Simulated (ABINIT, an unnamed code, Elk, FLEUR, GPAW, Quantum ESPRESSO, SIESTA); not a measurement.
**BeO (P6_3mc, 4 atoms in the cell) computed with different codes at matched settings**

Self-consistent single point.

```
BeO
1.0
    2.66734     0.00000     0.00000
   -1.33367     2.30998     0.00000
    0.00000     0.00000     4.33226
Be O
2 2
Direct
  0.33333   0.66667   0.00016
  0.66667   0.33333   0.50016
  0.33333   0.66667   0.37734
  0.66667   0.33333   0.87734
```

Shared settings, as the unnamed code writes them: kpoints.mp_grid.grid = 4 4 3; scf.occupations.method = fixed. Potentials and cutoffs stand in the table.

```json
[
 {"code": "Quantum ESPRESSO", "model": "PBE, GBRV 1.5 ultrasoft (PBE) pseudopotentials", "largest force (eV/Å)": "0.030", "gap on the mesh (eV)": "8.018", "cutoff": "40 Ry"},
 {"code": "FLEUR", "model": "PBE, all-electron FLAPW (FLEUR), scalar-relativistic valence", "largest force (eV/Å)": "–", "gap on the mesh (eV)": "8.068", "cutoff": "Kmax 4.2 1/bohr"},
 {"code": "ABINIT", "model": "PBE, norm-conserving pseudopotentials (PseudoDojo nc-sr-05 PBE standard)", "largest force (eV/Å)": "0.040", "gap on the mesh (eV)": "8.044", "cutoff": "44 Ha"},
 {"code": "unnamed code", "model": "PBE, default PAW files", "largest force (eV/Å)": "0.036", "gap on the mesh (eV)": "7.979", "cutoff": "default"},
 {"code": "SIESTA", "model": "GGA PBE, numerical atomic orbitals TZP, PseudoDojo PBE standard norm-conserving potentials (rewritten from UPF to PSML)", "largest force (eV/Å)": "0.019", "gap on the mesh (eV)": "7.977", "cutoff": "grid 400 Ry"},
 {"code": "Elk", "model": "PBE, all-electron FP-LAPW, Elk's shipped species files, APW+lo basis with extra local orbitals", "largest force (eV/Å)": "–", "gap on the mesh (eV)": "8.013", "cutoff": "rgkmax 7.5"},
 {"code": "GPAW", "model": "PBE, GPAW PAW datasets PBE (gpaw-data 1.0.1)", "largest force (eV/Å)": "0.034", "gap on the mesh (eV)": "7.972", "cutoff": "950 eV"}
]
```

A dash marks a value that a program does not give, or that is left out as unsure.

Gaps are read on the mesh. The forces are not converged on this coarse mesh: at 7 7 4 the largest force is 0.016 eV/Å in Quantum ESPRESSO and 0.026 eV/Å in ABINIT.

The spread over the programs that give each value: largest force within 0.021 eV/Å; gap on the mesh within 0.096 eV.

SIESTA uses small atom-centred bases, whose incompleteness enters pressures, forces and empty levels differently from a plane-wave cutoff. FLEUR and Elk treat all electrons, but the usual bases taken here (sphere radii, linearisation, local orbitals, empty states) were not tested for convergence, so the values are no reference for the others. In the pressure on the 7 7 4 mesh, SIESTA (12.77 GPa) lies more than 1 GPa above the median of the unnamed code, Quantum ESPRESSO and ABINIT (11.06 GPa).

On the base mesh (7 7 4) the same programs gave: the unnamed code pressure 10.46 GPa, gap on the mesh 7.982 eV; Quantum ESPRESSO pressure 12.00 GPa, gap on the mesh 8.021 eV; ABINIT pressure 11.06 GPa, gap on the mesh 8.046 eV; GPAW gap on the mesh 7.974 eV; Elk gap on the mesh 8.016 eV; FLEUR gap on the mesh 8.073 eV; SIESTA pressure 12.77 GPa, gap on the mesh 7.980 eV.

The starting cell comes from a database of computed structures (which also holds hypothetical and non-ambient phases and stackings), without a prior relaxation at this level. Its lattice was rescaled by a random factor within 2.5 % of one.

Left out of this page: CP2K (on another mesh).

Keys are those of the unnamed code.
